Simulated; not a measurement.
Start of a relaxation of (GaP)6/(GaAs)6 wurtzite (0001) superlattice on GaP +1.0% (GaP and GaAs held in this type, which need not be the stable form):

```
CELL_PARAMETERS angstrom
      3.92041     0.00000     0.00000
     -1.96021     3.39518     0.00000
      0.00000     0.00000    39.53490
ATOMIC_POSITIONS crystal
  Ga 0.33333 0.66667 0.00000
  P  0.33333 0.66667 0.06040
  Ga 0.66667 0.33333 0.08032
  P  0.66667 0.33333 0.14072
  Ga 0.33333 0.66667 0.16064
  P  0.33333 0.66667 0.22104
  Ga 0.66667 0.33333 0.24096
  P  0.66667 0.33333 0.30136
  Ga 0.33333 0.66667 0.32128
  P  0.33333 0.66667 0.38168
  Ga 0.66667 0.33333 0.40160
  P  0.66667 0.33333 0.46200
  Ga 0.33333 0.66667 0.48192
  As 0.33333 0.66667 0.54686
  Ga 0.66667 0.33333 0.56827
  As 0.66667 0.33333 0.63320
  Ga 0.33333 0.66667 0.65462
  As 0.33333 0.66667 0.71955
  Ga 0.66667 0.33333 0.74096
  As 0.66667 0.33333 0.80589
  Ga 0.33333 0.66667 0.82731
  As 0.33333 0.66667 0.89224
  Ga 0.66667 0.33333 0.91365
  As 0.66667 0.33333 0.97859
```

Computed with PBE (plane waves to 420 eV, PAW). Scalar-relativistic, without spin–orbit coupling. Its k-point mesh 9×9×1, Fermi–Dirac width 0.01 eV.

Held fixed: cell quantities a, b, angles; free forces relaxed under 0.02 eV/Å.

### Question
What does it relax into, and how much energy is released?

### Answer
The energy falls by 0.132 eV, and the end has space group P3m1, which the start had and the run cannot lower.

```
CELL_PARAMETERS angstrom
      3.92041     0.00000     0.00000
     -1.96021     3.39518     0.00000
      0.00000     0.00000    39.37939
ATOMIC_POSITIONS crystal
  Ga 0.33333 0.66667 0.99860
  P  0.33333 0.66667 0.05931
  Ga 0.66667 0.33333 0.07937
  P  0.66667 0.33333 0.14026
  Ga 0.33333 0.66667 0.16033
  P  0.33333 0.66667 0.22121
  Ga 0.66667 0.33333 0.24128
  P  0.66667 0.33333 0.30215
  Ga 0.33333 0.66667 0.32222
  P  0.33333 0.66667 0.38310
  Ga 0.66667 0.33333 0.40317
  P  0.66667 0.33333 0.46409
  Ga 0.33333 0.66667 0.48404
  As 0.33333 0.66667 0.54723
  Ga 0.66667 0.33333 0.56989
  As 0.66667 0.33333 0.63296
  Ga 0.33333 0.66667 0.65561
  As 0.33333 0.66667 0.71868
  Ga 0.66667 0.33333 0.74134
  As 0.66667 0.33333 0.80441
  Ga 0.33333 0.66667 0.82707
  As 0.33333 0.66667 0.89014
  Ga 0.66667 0.33333 0.91280
  As 0.66667 0.33333 0.97582
```
